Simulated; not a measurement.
**Au, response to strain**

The reference is Au in the fcc (Cu type) structure (space group Fm-3m, No. 225; relaxed with 0.1 eV smearing).

```
CELL_PARAMETERS angstrom
      0.00000     2.02383     2.02383
      2.02383     0.00000     2.02383
      2.02383     2.02383     0.00000
ATOMIC_POSITIONS crystal
  Au 0.00000 0.00000 0.00000
```

Cartesian axes are those of the cell as printed.

Strains are applied to the cell and any free atomic positions relax; under biaxial strain the out-of-plane vector relaxes too.

Computed with Kohn–Sham DFT with the LDA functional, run with PAW and 420 eV plane waves, scalar-relativistic without spin-orbit coupling.

Candidates:
(a) biaxial strain +1.25 %, plane normal [111], relaxed out of plane
(b) biaxial strain +0.42 %, plane normal [111], relaxed out of plane
(c) biaxial strain −1.25 %, plane normal [111], relaxed out of plane
(d) biaxial strain +2.08 %, plane normal [111], relaxed out of plane

Q: Order them by out-of-plane strain, highest first.

A: (c) biaxial strain −1.25 %, plane normal [111], relaxed out of plane (+1.74 %), (b) biaxial strain +0.42 %, plane normal [111], relaxed out of plane (-0.56 %), (a) biaxial strain +1.25 %, plane normal [111], relaxed out of plane (-1.69 %), (d) biaxial strain +2.08 %, plane normal [111], relaxed out of plane (-2.85 %)

No phonon test of stability was made.
